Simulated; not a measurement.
Base system: Y in the hcp (Mg type) structure (space group P6_3/mmc, No. 194; a = 3.683 Å, c = 5.698 Å).

Computed with an electronic-structure code, r2SCAN, PAW, cutoff 500 eV, scalar-relativistic without spin-orbit coupling.

One change was made to it. Results:

The c/a ratio rises by 0.034 (1.547 → 1.581); the lattice parameter a rises by 0.1327 Å, from 3.683 Å to 3.815 Å.

**Question.** Which change produced these results?
(A) Y → La
(B) Y → Yb
(C) Y → Gd

**Answer.** A, Y → La. For comparison, the lattice parameter a in the other runs: Y → Yb gives 3.656 Å; Y → Gd gives 3.639 Å.

The magnetic state is the one reached from the starting moments; the real material's order can differ, and small cells can't hold many antiferromagnetic ones. The state of the 4f shell was not checked for lower solutions. Stability against distortions was not tested. Seeded moments were not kept for Y → Yb. Spin-polarised in the final run: Gd; the other runs are not. Neither La (double hcp) nor Yb (fcc) has this structure at room temperature and ambient pressure. Real Yb metal is divalent and has a much larger atomic volume than Y, so the small lattice parameter a computed for Yb is far too short.
